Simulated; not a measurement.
Base system: Pb in the fcc (Cu type) structure (space group Fm-3m, No. 225; a = 5.040 Å; relaxed with 0.1 eV smearing). Axes: x, y, z lie along the cube axes.

Calculations: plane-wave PAW DFT at the PBE level (unnamed code 420 eV), scalar-relativistic without spin-orbit coupling.

Strains are applied to the cell and any free atomic positions relax.

One change was made to it. Results:

| quantity | base | after |
|---|---|---|
| energy relative to the base (free energy F) | 0 meV/atom | +0.1 meV/atom |
| pressure (mean of the normal stresses, compression positive) | 0.0 GPa | -0.2 GPa |
| band gap | zero | zero |

### Question
What was done to the base?
A. uniaxial strain ε_zz = +2.50 %
B. uniaxial strain ε_zz = −1.00 %
C. uniaxial strain ε_zz = +0.50 %
D. uniaxial strain ε_zz = −1.50 %
E. uniaxial strain ε_zz = −3.00 %

### Answer
C, uniaxial strain ε_zz = +0.50 %. For comparison, the pressure in the other runs: uniaxial strain ε_zz = −1.50 % gives 0.6 GPa; uniaxial strain ε_zz = −1.00 % gives 0.4 GPa; uniaxial strain ε_zz = +2.50 % gives -0.9 GPa; uniaxial strain ε_zz = −3.00 % gives 1.3 GPa.

No phonon test of stability was made.
